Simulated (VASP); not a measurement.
# ZnS: energy against strain

ZnS (zinc blende, F-43m, 18.594 Å³/atom and stress up to 0.13 GPa in the relaxed cell, cube axes along x, y and z) under an equal strain ε along x and y, with z held. LDA in VASP (plane waves, PAW), 480 eV, 10×10×10 Γ-centred mesh, Gaussian smearing 0.05 eV; ions are relaxed, or left where forces stay under 0.02 eV/Å, within the symmetry of each cell. Against the start cell, which lies near the measured one, the relaxed cell differs by -6.1 % in volume; the values below rest on it.

Here s stands for strain and y for E less E0.

```csv
strain (%),E less E0 (meV/atom)
-3.00,?
-1.50,5.82
-1.00,2.71
-0.50,0.79
0.00,0.00
0.50,0.30
1.00,1.67
1.50,4.07
```

Question: Fit y against s with a parabola, and predict the withheld value at s = -3.00.

Answer: Least squares gives y = -0.005 - 0.5586·s + 2.1990·s². Residuals (row less fit): 0.039, -0.043, -0.034, 0.005, 0.035, 0.035, -0.035; standard error 0.045 (degrees of freedom: 4). Twice the quadratic coefficient over the volume, 2 × 2.1990 meV × 10⁴ × 0.1602 / 18.594 Å³, is the elastic constants 2(C11 + C12) = 379 ± 3 GPa (± standard error of the fit, which holds the terms cut off). At the withheld row, y = -0.005 - 0.5586 × (-3.0) + 2.1990 × (-3.0)² = 21.462 meV/atom. The calculation gives 22.57 meV/atom, 1.108 meV/atom above the prediction (4.9 % of the range of y in the table). The row lies outside the fitted rows, so this is an extrapolation. From the scatter of the fitted rows alone, a prediction at this place has a standard error of 0.173 meV/atom, so the miss is 6.4 times that.

A polynomial of degree 3 through the 12 other runs of the series gives 22.55 there, so most of the miss is curvature that the fit leaves out. Rows are the converged runs of the series near zero and its far end; series whose fitted rows scatter by over a few per cent of the range, as at a crossing or softening among them, aren't shown in this form, nor equations of state whose B0' disagrees with the runs' pressures. Most that stay on the fit to the last digits aren't either.
